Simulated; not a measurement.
Base system: GaN in the zinc blende structure (space group F-43m, No. 216; a = 4.498 Å). Axes: x, y, z lie along the cube axes.

All numbers come from PBEsol, no spin-orbit coupling, earlier PAW set.

Free-standing slabs (2 atom(s) a layer) normal to [110] with 15 Å of vacuum; in-plane cell held at bulk.

A slab of 6 layers was cut from it and its atoms were relaxed. Results, against the bulk:

The band gap falls by 0.11 eV, from 1.70 eV to 1.59 eV; the excess energy per area of both faces (slab less bulk energy over the cell's area: twice a surface energy) amounts to 3.88 J/m²; the gap character amounts to indirect, Γ–Z (40 % along) → Γ; the shortest interatomic distance drops by 10.4 pm (194.8 pm → 184.4 pm).

For comparison, the band gap at other thicknesses: 7 layers gives 1.55 eV; 5 layers gives 1.53 eV; 4 layers gives 1.64 eV. Over this range the gap doesn't change steadily with thickness: the slabs with an even number of layers have the larger gaps.

Slab and bulk use different k-meshes, which limits the precision of the excess energy. Whether these cells are dynamically stable was not tested. This is not the structure that GaN has at room temperature and ambient pressure. k-point labels follow each cell's own Brillouin zone.
